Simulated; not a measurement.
```
AlN
1.0
    3.35349     0.00000     0.00000
   -1.67675     2.90421     0.00000
    0.00000     0.00000     3.91360
Al N
2 2
Direct
  0.33333   0.66667   0.93750
  0.66667   0.33333   0.43750
  0.33333   0.66667   0.43750
  0.66667   0.33333   0.93750
```

Method: r2SCAN with spin-orbit coupling, rigid bands (plane waves, PAW). Condition of this run: uniaxial stress along c of 18 GPa (compression positive) (the target of the relaxation). How the cell was made: cell and atoms relaxed with PBEsol, then loaded as said. Under this load the cell is the hexagonal phase with Al and N in flat layers (P6_3/mmc), not the usual wurtzite.

Q: Predict the hole conductivity mass (n e² τ/σ) at 300 K, by direction if it differs.

A: 0.92 (x), 0.92 (y), 0.40 (z) mₑ.

Q: Predict the electron conductivity mass (n e² τ/σ) at 300 K, by direction if it differs.

A: 0.30 (x), 0.30 (y), 0.46 (z) mₑ.

Q: And the band gap?

A: 4.35 eV at this level; semilocal functionals usually fall short of the measured gap.

Rigid bands, one relaxation time for all states, no polarons. Geometry: cell and atoms relaxed with PBEsol.
